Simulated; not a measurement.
Surface energy of the (10-10) surface of Y2C in its 1x1 cell (cut with top plane C + 2 Y, bottom plane C + 2 Y), outermost plane spacing 1.04 Å in the ideal cut, worked from total energies, which count from the potentials' own zero.

Method: PBEsol, at the PBE geometry (plane waves to 420 eV, PAW).

Model: 33-atom slab, C11Y22, 10.4 Å thick at the start (thin: gaps and levels are the slab's own), 10x2x1 mesh, Fermi-Dirac 0.1 eV, dipole correction, single point; on the structure that PBE left under its start's symmetry; no spin, no spin-orbit, no U.

```
quantity                                              value
-------------------------------------------  --------------
slab, C11Y22                                 -86201.7284 eV
bulk cell, CY2, on the slab's in-plane mesh   -7837.8019 eV
area of one face                                  66.441 Å²
```

Question: What surface energy follows, as the mean over the slab's two faces?

Answer: the slab holds N = 11 bulk cells, so E(slab) − N·E(bulk) = 14.092 eV. Divided by 2A = 132.88 Å² this is 106.0 meV/Å², and with 1 eV/Å² = 16.02 J/m², γ = 1.70 J/m².
